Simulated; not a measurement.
A 16-atom cell of (Ni,Pt)Ge started in the MnP type structure, site fractions Ni 0.500, Pt 0.500, short-range order 0.00 among the nearest mixed sites of the first mixed sublattice and -1.00 in the second shell (0 is random, a negative value favours unlike neighbours), so this small cell is one ordered arrangement and not a random alloy, space group P-1 at the end. The mixed sublattice has 8 sites.

The mixing enthalpy is taken against the end members in the MnP type type (which need not be the stable form of every end member), relaxed in the same cell and mesh.

All values below come from PBE (plane waves to 420 eV, PAW). No spin–orbit coupling; the runs are not spin-polarised. Its k-point mesh 6×6×6, Fermi–Dirac width 0.05 eV.

| cell | energy at zero smearing (eV) |
|---|---|
| NiGe | -81082.512 |
| PtGe | -134551.459 |
| NiPtGe2 | -107816.880 |

Work out the mixing enthalpy per mixed site and the interaction parameter Ω of a regular solution.

With x = 4/8 of the second end member, ΔH = [-107816.880 − 4/8 × (-81082.512) − 4/8 × (-134551.459)] / 8 = 13.2 meV against the separate end members. Ω = ΔH / [x(1 − x)] = 53 meV, an estimate from this one ordered arrangement; a regular solution assumes random mixing.
